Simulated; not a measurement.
# TiAl, response to strain

Consider TiAl (space group P4/mmm, No. 123; relaxed with 0.1 eV smearing).

```yaml
crystal:
  lattice:
    - [2.81268, 0.00000, 0.00000]
    - [0.00000, 2.81268, 0.00000]
    - [0.00000, 0.00000, 4.06194]
  atoms:
    - { symbol: Al, position: [0.50000, 0.50000, 0.50000] }
    - { symbol: Ti, position: [0.00000, 0.00000, 0.00000] }
```

Cartesian axes are those of the cell as printed.

Strains are applied to the cell and any free atomic positions relax; under biaxial strain the out-of-plane vector relaxes too; under stress the whole cell relaxes.

Computed with plane-wave PAW DFT at the r2SCAN level (unnamed code 500 eV), no spin-orbit coupling, earlier PAW set.

Notes on the quantities. pressure: mean of the normal stresses, compression positive.

| case | pressure | shortest interatomic distance |
|---|---|---|
| base | 0.0 GPa | 281.3 pm |
| biaxial strain −4.26 %, plane normal [001], relaxed out of plane | 6.2 GPa | 269.3 pm |
| biaxial strain −3.22 %, plane normal [001], relaxed out of plane | 4.6 GPa | 272.2 pm |
| biaxial strain −3.08 %, plane normal [001], relaxed out of plane | (withheld) | 272.6 pm |
| biaxial strain −1.83 %, plane normal [001], relaxed out of plane | 2.5 GPa | 276.1 pm |
| biaxial strain −0.52 %, plane normal [001], relaxed out of plane | 0.7 GPa | 279.8 pm |
| isotropic strain +5.20 % | -13.6 GPa | 295.9 pm |
| uniaxial strain ε_yy = +3.58 % | -3.9 GPa | 281.3 pm |
| uniaxial strain ε_zz = +5.83 % | -6.1 GPa | 281.3 pm |
| uniaxial stress, 8 GPa tension along z | – | 276.2 pm |

Q: One entry is withheld; estimate it.

A: 
- biaxial strain −3.08 %, plane normal [001], relaxed out of plane, pressure: 4.4 GPa

Beyond what the load breaks, stability against distortions was not tested. All final runs are without spin polarisation.
